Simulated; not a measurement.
**KTaO3: response to strain**

Take KTaO₃ in the cubic perovskite structure (space group Pm-3m, No. 221; a = 3.990 Å) as the base. Axes: x, y, z lie along the cube axes.

Strains are applied to the cell; under biaxial strain the out-of-plane vector relaxes. Symmetry holds every atom on an inversion centre, so polar (ferroelectric) distortions, which strain can favour in KTaO₃, are left out.

All numbers come from r2SCAN, no spin-orbit coupling.

Candidates:
(a) tensor shear ε_xz = +0.80 %
(b) biaxial strain −1.65 %, plane normal [001], relaxed out of plane
(c) strain tensor (xx, yy, zz, yz, xz, xy) = (+0.81, −1.21, −0.21, −1.24, +0.22, +0.16) %
(d) tensor shear ε_xz = +3.87 %

Notes on the quantities. energy relative to the base: free energy F.

Question: Order them by energy relative to the base, highest first.

Answer: (d) tensor shear ε_xz = +3.87 % (+26 meV/atom), (b) biaxial strain −1.65 %, plane normal [001], relaxed out of plane (+12 meV/atom), (c) strain tensor (xx, yy, zz, yz, xz, xy) = (+0.81, −1.21, −0.21, −1.24, +0.22, +0.16) % (+6.3 meV/atom), (a) tensor shear ε_xz = +0.80 % (+1.1 meV/atom)

No phonon test of stability was made.
